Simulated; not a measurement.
For layered MoSe2 in the 2Ha stacking (P6₃/mmc, No. 194; start mp-1018807), with Mo directly above Mo in the next layer, unlike the usual 2H phase of the same space group, where Mo lies above Se, LDA (plane waves, PAW) gives:

- equilibrium lattice constant a = 3.254 Å
- c axis length = 12.950 Å

Q: What does PBE-D4 (plane waves, PAW) give for the same quantities?

A: 
- lattice constant a: 3.288 Å (rises by 1.0 %)
- lattice parameter c: 12.911 Å (decreases by 0.3 %)

Changes are worked out from the printed values.

Unless a cell is named, each level is at its own relaxed cell (LDA 19.79, PBE-D4 20.15 Å³/atom).

Caveats: the relaxation could not lower the start's symmetry, so the cell can be a saddle point above a distorted one (LDA, PBE-D4). The program's density-functional and Hartree–Fock values are scalar-relativistic unless marked +SOC, with PAW data made under PBE.

A start named mp-… is a Materials Project structure, which can be a computed phase never made.
